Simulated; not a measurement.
The parent structure is Yb in the fcc (Cu type) structure (space group Fm-3m, No. 225; a = 5.067 Å; relaxed with 0.1 eV smearing).

Computed with PBEsol (PAW; 420 eV plane waves; without spin-orbit coupling), earlier PAW set.

Before the change:

```
Property   Result
--------  -------
Pressure  0.0 GPa
```

It is then changed as follows: the cell is scaled by 0.9904 in all directions, atoms relaxed at fixed cell.

Question: Predict the new energy relative to the base.

Answer: The energy increases by 1.8 meV/atom.

Question: Predict the new pressure.

Answer: The pressure goes from zero to 0.6 GPa.

The state of the 4f shell was not checked for lower solutions. The cells carry an imposed strain or load. Stability against distortions was not tested. Seeded moments were not kept for the base. The final runs are not spin-polarised.
